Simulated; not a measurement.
Start from a 16-atom supercell of AlP in the zinc blende structure (space group F-43m, No. 216; a = 5.4786 Å) at its relaxed geometry.

Method: r2SCAN, without spin-orbit coupling.

Before the change:

| Quantity | Result |
|---|---|
| Pressure | 0.0 GPa |

The change: one Li atom is added in an open site, starting 2.24 Å from the nearest host atom, atoms relaxed at fixed cell, starting from a slightly rattled geometry.

Estimate the effect on the largest displacement of a host atom from its site in the perfect cell.

The largest displacement of a host atom from its site in the perfect cell amounts to 0.10 Å.

What does the calculation give for the pressure after the change?

The pressure goes from zero to 1.1 GPa.

How does this affect the final site of the added atom?

The final site of the added atom amounts to 4 Al at 2.46 Å and 6 P at 2.71–2.73 Å.

Other magnetic orders, which the real material may have, were not ruled out. The cell is small, so the values are those of an ordered compound at a high defect concentration; dilute-limit values will differ. The mesh was chosen for an insulator and is coarse for the gapless case. Seeded moments were not kept for Li interstitial (started 2.24 Å from the nearest host atom). The defect cell is spin-polarised and ends with 0.0 μB.
